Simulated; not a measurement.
The reference is PtSb2 (space group Pa-3, No. 205; a = 6.4631 Å).

Calculations: PBEsol, no spin-orbit coupling.

Base values:

- Lattice parameter a = 6.463 Å
- Band edges: valence and conduction bands overlap by 0.07 eV (a semimetal in this calculation), with the lowest conduction level at R

It is then changed as follows: a hydrostatic pressure of 5 GPa.

Problem. What does the calculation give for the lattice parameter a and valley order after the change?

Solution. The lattice parameter a falls by 0.081 Å to 6.382 Å; the valley order (the lowest conduction-band minima on the path, energy above the VBM, named in the base's zone) amounts to Γ 0.02 eV; R along ⟨111⟩ 0.07 eV. At X the lowest conduction band lies at 0.77 eV, but this is no valley: the band falls steadily from X to Γ.

The VBM is the highest valence level found on a 6×6×6 k-mesh, at (0, 1/3, 1/3) on the line Γ–M; a finer mesh may find a higher one, which would lower all these energies alike and could close the 0.02 eV gap. With Pt and Sb present, leaving out spin-orbit coupling can change the band edges. Load acts through the strain it causes; cell and atoms are relaxed under it. No phonon test of stability was made. Competing high-pressure phases were not computed. The final runs are not spin-polarised.
